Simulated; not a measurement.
Take Na₂S in the anti-fluorite structure (space group Fm-3m, No. 225) as the base.

```
Na2S
1.0
    0.00000     3.28397     3.28397
    3.28397     0.00000     3.28397
    3.28397     3.28397     0.00000
Na S
2 1
Direct
  0.25000   0.25000   0.25000
  0.75000   0.75000   0.75000
  0.00000   0.00000   0.00000
```

Cartesian axes are those of the cell as printed.

Calculations: PBE, PAW, 420 eV (no spin-orbit coupling).

Strains are applied to the cell and any free atomic positions relax.

One change was made to it. Results:

```json
[
 {"quantity": "gap character", "base": "direct at Γ", "after": "direct at Γ"},
 {"quantity": "energy relative to the base (free energy F)", "base": "0 meV/atom", "after": "+2.4 meV/atom"},
 {"quantity": "valence-band top at Γ (three highest levels, from the VBM)", "base": "0.00, 0.00, 0.00 eV", "after": "0.00, 0.00, -0.05 eV"}
]
```

### Question
Which of these changes matches the shifts?
A. uniaxial strain ε_zz = +2.50 %
B. uniaxial strain ε_zz = −0.50 %
C. uniaxial strain ε_zz = −1.50 %
D. uniaxial strain ε_zz = +1.50 %
E. uniaxial strain ε_zz = +0.50 %

### Answer
A, uniaxial strain ε_zz = +2.50 %. For comparison, the energy relative to the base in the other runs: uniaxial strain ε_zz = +1.50 % gives +0.9 meV/atom; uniaxial strain ε_zz = −1.50 % gives +0.9 meV/atom; uniaxial strain ε_zz = −0.50 % gives +0.1 meV/atom; uniaxial strain ε_zz = +0.50 % gives +0.1 meV/atom.

Whether these cells are dynamically stable was not tested. k-point labels follow each cell's own Brillouin zone.
